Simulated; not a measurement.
A self-consistent single point of a (001) slab of Y2C(NO)2 (cut from a parent of space group no. 164; 7 atoms in the cell) with the unnamed code.

Level of theory: PBEsol, default PAW files made with PBE (plane waves; the unnamed code).

The change in words: vacuum of 7 angstrom (first run: 14 Å). Reference geometry:
```
Y2CN2O2
1.0
    3.71748     0.00000     0.00000
   -1.85874     3.21944     0.00000
    0.00000     0.00000    20.51291
Y C N O
2 1 2 2
Direct
  0.33333   0.66667   0.37094
  0.66667   0.33333   0.62906
  0.00000   0.00000   0.50000
  0.00000   0.00000   0.56009
  0.00000   0.00000   0.43991
  0.33333   0.66667   0.65875
  0.66667   0.33333   0.34125
```

Reference input (self-consistent single point, DFT, PBEsol, plane waves, default PAW files made with PBE): basis.ecutwfc = 420 eV; kpoints.mp_grid.grid = 7 7 1; hamiltonian.xc = pbesol; hamiltonian.pseudopotentials = {kind: paw} (the program's default PAW files); scf.occupations.method = fermi_dirac; scf.occupations.width = 0.01 eV. This run's input differs from it in these lines:

Unnamed-code input:
```diff
@@ -4,11 +4,11 @@
     - [-1.858742, 3.219436, 0.000000]
-    - [0.000000, 0.000000, 20.512912]
+    - [0.000000, 0.000000, 13.512932]
   atoms:
-    - { symbol: Y, position_ang: [-0.000002, 2.146292, 7.608998] }
-    - { symbol: Y, position_ang: [1.858745, 1.073144, 12.903914] }
-    - { symbol: C, position_ang: [0.000000, 0.000000, 10.256518] }
-    - { symbol: N, position_ang: [0.000000, 0.000000, 11.489097] }
-    - { symbol: N, position_ang: [0.000000, 0.000000, 9.023815] }
-    - { symbol: O, position_ang: [-0.000002, 2.146292, 13.512922] }
-    - { symbol: O, position_ang: [1.858745, 1.073144, 6.999990] }
+    - { symbol: Y, position_ang: [-0.000002, 2.146292, 4.109012] }
+    - { symbol: Y, position_ang: [1.858745, 1.073144, 9.403920] }
+    - { symbol: C, position_ang: [0.000000, 0.000000, 6.756534] }
+    - { symbol: N, position_ang: [0.000000, 0.000000, 7.989102] }
+    - { symbol: N, position_ang: [0.000000, 0.000000, 5.523830] }
+    - { symbol: O, position_ang: [-0.000002, 2.146292, 10.012934] }
+    - { symbol: O, position_ang: [1.858745, 1.073144, 3.499998] }
 basis:
```

Log, with long lists cut:

```
SCF iter   1: F=—  HF=-9724.554749 eV  |F-HF|=—  |Δ(HF+E_count)|=         —  Δρ=8.48e-3  dr2=1.53e-1  ethr=1.77e-3  ⟨swp⟩=6.0  Hψ=1077  notcnv=0
all-band conjugate gradients solve this SCF's bands
preconditioner: auto → Resta (q_TF=auto, 2.228 Å⁻¹)
SCF iter   2: F=—  HF=-9724.519895 eV  |F-HF|=—  |Δ(HF+E_count)|=   3.49e-2  Δρ=2.41e-3  dr2=1.06e-2  ethr=3.19e-4  ⟨swp⟩=2.9  Hψ=466  notcnv=0  defer=13
   [... lines left out ...]
SCF iter   5: F=—  HF=-9724.518714 eV  |F-HF|=—  |Δ(HF+E_count)|=   6.27e-5  Δρ=1.84e-4  dr2=4.88e-5  ethr=7.55e-7  ⟨swp⟩=2.0  Hψ=366  notcnv=0  defer=13
SCF iter   6: F=—  HF=-9724.518667 eV  |F-HF|=—  |Δ(HF+E_count)|=   4.76e-5  Δρ=3.77e-5  dr2=1.94e-6  ethr=1.02e-7  ⟨swp⟩=2.0  Hψ=391  notcnv=0  defer=13
SCF iter   7: F=—  HF=-9724.518668 eV  |F-HF|=—  |Δ(HF+E_count)|=   1.03e-6  Δρ=8.80e-6  dr2=1.39e-7  ethr=4.05e-9  ⟨swp⟩=2.1  Hψ=376  notcnv=0  defer=13
SCF iter   8: F=-9724.518668 eV  HF=-9724.518668 eV  |F-HF|=6.14e-9  |Δ(HF+E_count)|=   8.28e-8  Δρ=2.14e-6  dr2=6.57e-9  ethr=2.08e-10  ⟨swp⟩=11.2  Hψ=1059  notcnv=0
SCF 1 converged in 8 iterations: F = -9724.518668 eV  dr2 = 6.57e-9
Free energy (F): -9724.518668 eV
Internal energy: -9724.518668 eV  (E = F + TS)
E sigma→0 (E₀):  -9724.518668 eV
Fermi energy:    3.812142 eV
--- Forces (eV/Å), atoms counted from 1 ---
  atom   1  Y     -0.00000000    -0.00000000     0.13719025
  atom   2  Y      0.00000000     0.00000000    -0.13719025
  atom   3  C     -0.00000000    -0.00000000     0.00000000
  atom   4  N      0.00000000    -0.00000000     0.18255817
  atom   5  N     -0.00000000     0.00000000    -0.18255817
  atom   6  O     -0.00000000    -0.00000000     0.01082482
  atom   7  O      0.00000000     0.00000000    -0.01082482
--- Stress (GPa, compression-positive) ---
       -8.137550      -0.000000      -0.000000
        0.000000      -8.137550       0.000000
       -0.000000       0.000000      -0.200685
  P = ⅓ Tr σ = -5.4919 GPa (-54.919 kbar)
  The stress holds the Pulay correction. Without it, at fixed plane waves, as pw.x and ABINIT print it: P = -5.8017 GPa
```

The run converged in 8 iterations. Against the reference run the free energy stays essentially unchanged (within 1 meV/atom), the largest force moves little (0.182 to 0.183 eV/Å) and the gap on the mesh goes from 3.438 to 3.413 eV.

The starting cell comes from a database of computed structures (which also holds hypothetical and non-ambient phases and stackings), without a prior relaxation at this level. The slab is cut from that crystal, and its faces are unrelaxed. Its lattice was rescaled by up to half a per cent. Spin polarisation is off, though cut faces can carry moments; a gap of a slab can lie between surface states.
